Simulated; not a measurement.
Slip systems of Hf (hcp). Tilted periodic cells with one fault, atoms relaxed along the normal alone, height of the stack held; peaks read from 12 or 18 points a line.

Candidates: prismatic {10-10}, gap 1.85 Å, along 1/3<11-20>; prismatic {10-10}, gap 0.92 Å, along 1/3<11-20>; pyramidal I {10-11}, gap 0.41 Å, along 1/3<11-20>; pyramidal I {10-11}, gap 2.03 Å, along 1/3<11-20>. Scalar-relativistic, no spin-orbit coupling.

Task: Rank these by highest fault energy (lowest first), as the program with PBE gives it.

Result: prismatic {10-10}, gap 1.85 Å, along 1/3<11-20> (0.38 J/m²), pyramidal I {10-11}, gap 0.41 Å, along 1/3<11-20> (0.68 J/m²), pyramidal I {10-11}, gap 2.03 Å, along 1/3<11-20> (0.87 J/m²), prismatic {10-10}, gap 0.92 Å, along 1/3<11-20> (1.4 J/m²)
